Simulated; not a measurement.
Consider TiB$_{2}$ (space group P6/mmm, No. 191; a = 3.032 Å, c = 3.224 Å).

Structures relaxed with PBE, no spin-orbit coupling.

Base:

Simulated powder pattern, Mo Kα, λ = 0.71073 Å (kinematic, ideal powder, no thermal factors, no anomalous dispersion; the 10 strongest lines at most, above 2 %, up to 2θ = 40°):

| 2θ (°) | I/Imax (%) | hkl |
|---|---|---|
| 12.66 | 18 | (001) |
| 15.56 | 54 | (100) |
| 20.10 | 100 | (101) |
| 25.47 | 9.9 | (002) |
| 27.11 | 24 | (110) |
| 29.98 | 15 | (102) |
| 30.02 | 9.8 | (111) |
| 31.41 | 6.2 | (200) |
| 33.99 | 17 | (201) |
| 37.54 | 16 | (112) |

One thing is altered: a fraction x = 0.25 of the Ti sites is given to Hf, ordered in a cell of 12 atoms (starting symmetry Immm) and fully relaxed.

Starting cell:

```
CELL_PARAMETERS angstrom
     -3.07280     0.00000     0.00000
      0.00000    -5.32225     0.00000
      1.53640     2.66113     6.53552
ATOMIC_POSITIONS crystal
  Hf 0.00000 0.00000 0.00000
  Ti 0.50000 0.50000 0.00000
  Ti 0.75000 0.75000 0.50000
  Ti 0.25000 0.25000 0.50000
  B  0.12500 0.79167 0.25000
  B  0.62500 0.29167 0.25000
  B  0.87500 0.54167 0.75000
  B  0.37500 0.04167 0.75000
  B  0.62500 0.95833 0.25000
  B  0.12500 0.45833 0.25000
  B  0.37500 0.70833 0.75000
  B  0.87500 0.20833 0.75000
```

### Question
Predict the new powder pattern.

### Answer

Simulated powder pattern, Mo Kα, λ = 0.71073 Å (kinematic, ideal powder, no thermal factors, no anomalous dispersion; the 10 strongest lines at most, above 2 %, up to 2θ = 40°):

| 2θ (°) | d (Å) | I/Imax (%) | hkl |
|---|---|---|---|
| 6.17 | 6.600 | 32 | (002) |
| 8.28 | 4.921 | 36 | (011) |
| 12.36 | 3.300 | 29 | (004) |
| 15.40 | 2.652 | 67 | (110) |
| 16.61 | 2.461 | 23 | (022) |
| 19.80 | 2.067 | 100 | (024) |
| 26.84 | 1.531 | 23 | (200) |
| 29.39 | 1.401 | 22 | (118) |
| 29.65 | 1.389 | 17 | (134) |
| 33.57 | 1.230 | 19 | (224) |

The indices refer to each structure's own conventional cell; one index is shown for lines that coincide. The space group is now Immm (No. 71).

These are small ordered cells, not random alloys; other orderings at the same x differ. Stability against distortions was not tested. All final runs are without spin polarisation.
